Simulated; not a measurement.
Band offsets of InP less GaAs at a (001) junction, both in the zinc blende type on the lattice of InP strained by +3 %, plain interfaces, from a 6/6 superlattice relaxed at PBE. Every level ran on that geometry; hybrids on coarser meshes.

Levels used, each named beside its values: PBE (plane waves to 420 eV, PAW); HSE06 (plane waves to 420 eV, PAW); HSE06 with spin-orbit coupling (plane waves to 420 eV, PAW). Geometries and values that name no level are of the first. Values not marked SOC have no spin–orbit coupling; PBE gaps are too small against experiment. Its k-point mesh 7×7×1, Fermi–Dirac width 0.01 eV. HSE06 ran on meshes of its own (5×5×4, 4×4×1, 4×4×3); its edges and gaps are taken over the mesh and over extra points off it, mostly where PBE has its edges.

```
level      valence offset (eV)  conduction offset (eV)  alignment
---------  -------------------  ----------------------  ---------
HSE06                    -0.42                   +0.34     type I
HSE06+SOC                -0.47                   +0.30     type I
```

### Question
Why is there no PBE row?

### Answer
PBE closes the gap, or all but closes it, in a layer or in the superlattice, so band counts don't tell its edges and its line-up can't be trusted.
